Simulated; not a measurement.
A bare Ir wire along [110], 35 atoms a period, stretched and compressed along its axis from its relaxed period of 2.696 Å, atoms relaxed at each length.

The numbers are results of PBE (plane waves to 420 eV, PAW), not measurements. Mesh 1×1×22. No spin polarisation, so a magnetic state wasn't tested. It repeats along c; a and b span vacuum. An idealised model, cut from the bulk lattice. Only distortions within the start's symmetry and period were free. Values not marked SOC lack spin–orbit coupling. Buckling under compression is shut out by symmetry and the short period. Energies are free energies at a Fermi–Dirac width of 0.05 eV, from the unstrained cell.

```csv
strain (%),energy (meV a period),axial force (nN)
-3.0,___,___
-1.5,+214,-17.43
0.0,0,0.00
+1.5,+190,+14.61
+3.0,___,___
+6.0,+2513,+43.19
```

Problem. Complete the blanks.

Solution. 
- +3.0, energy (meV a period): +715
- +3.0, axial force (nN): +26.54
- -3.0, energy (meV a period): +902
- -3.0, axial force (nN): -37.50
